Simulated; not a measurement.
Consider ZrO2 (space group Pca2_1, No. 29; a = 5.2569 Å, b = 5.0502 Å, c = 5.0705 Å). Axes: x, y, z lie along a, b, c of the conventional cell.

Method: Kohn–Sham DFT with the PBEsol functional, run with PAW and 420 eV plane waves, no SOC, earlier PAW set.

Strains are applied to the cell and any free atomic positions relax; under biaxial strain the out-of-plane vector relaxes too.

One change was made to it. Results:

| quantity | base | after |
|---|---|---|
| band gap | 3.87 eV | 3.80 eV |
| gap character | indirect, Γ → Y | indirect, Γ → k = (0.200, 0.400, 0.400) in the run's primitive reciprocal basis |
| energy relative to the base (free energy F) | 0 meV/atom | +17 meV/atom |

Problem. What was done to the base?
A. uniaxial strain ε_zz = +0.80 %
B. isotropic strain +1.68 %
C. isotropic strain +1.39 %
D. biaxial strain +2.07 %, plane normal [001], relaxed out of plane

Solution. B, isotropic strain +1.68 %. For comparison, the energy relative to the base in the other runs: isotropic strain +1.39 % gives +12 meV/atom; uniaxial strain ε_zz = +0.80 % gives +0.8 meV/atom; biaxial strain +2.07 %, plane normal [001], relaxed out of plane gives +12 meV/atom.

Whether these cells are dynamically stable was not tested. This is not the structure that ZrO2 has at room temperature and ambient pressure.
